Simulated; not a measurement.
A structure of ZrS2 on GaSe (ZrS2 octahedral (1T); the planes next to the gap being Se below and S above; layers strained to one cell) off equilibrium:

```yaml
crystal:
  lattice:
    - [3.77091, 0.00000, 0.00000]
    - [-1.88546, 3.26571, 0.00000]
    - [0.00000, 0.00000, 28.80000]
  atoms:
    - { symbol: Se, position: [0.66667, 0.33333, 0.31250] }
    - { symbol: Ga, position: [0.33333, 0.66667, 0.35313] }
    - { symbol: Ga, position: [0.33333, 0.66667, 0.43854] }
    - { symbol: Se, position: [0.66667, 0.33333, 0.47917] }
    - { symbol: S, position: [0.66667, 0.33333, 0.58681] }
    - { symbol: Zr, position: [0.00000, 0.00000, 0.63715] }
    - { symbol: S, position: [0.33333, 0.66667, 0.68750] }
```

These are PBE (plane waves to 420 eV, PAW) values and carry that method's errors. Spin–orbit coupling is left out. Its k-point mesh 9×9×1, Fermi–Dirac width 0.01 eV. A dipole correction is on.

**Question.** What forces act on the atoms (eV/Å, in the order given)?

**Answer.** 
```csv
atom,Fx,Fy,Fz
Se1,0.000,0.000,-0.170
Ga2,0.000,0.000,0.103
Ga3,0.000,0.000,-0.234
Se4,0.000,0.000,-0.247
S5,0.000,0.000,0.858
Zr6,0.000,0.000,0.119
S7,0.000,0.000,-0.429
```
